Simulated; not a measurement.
ZnCu2SnS4, pressure series

The reference is ZnCu$_{2}$SnS$_{4}$ (space group I-4, No. 82; a = 5.414 Å, c = 10.822 Å).

Cell and atoms are relaxed at each pressure.

Computed with plane-wave PAW DFT at the r2SCAN level (unnamed code 500 eV), scalar-relativistic without spin-orbit coupling.

Notes on the quantities. enthalpy: H = E + PV relative to the base's energy.

```tsv
variant	band gap	lattice parameter a	enthalpy
base	0.47 eV	5.414 Å	–
pressure 0.3 GPa	0.49 eV	5.407 Å	+0.04 eV/atom
pressure 0.7 GPa	0.50 eV	5.398 Å	+0.09 eV/atom
pressure 1.5 GPa	0.53 eV	5.380 Å	+0.18 eV/atom
pressure 3 GPa	0.58 eV	5.349 Å	+0.36 eV/atom
pressure 5 GPa	0.65 eV	5.311 Å	+0.60 eV/atom
```

Load acts through the strain it causes; cell and atoms are relaxed under it. No phonon test of stability was made. Competing high-pressure phases were not computed. The final runs are not spin-polarised.
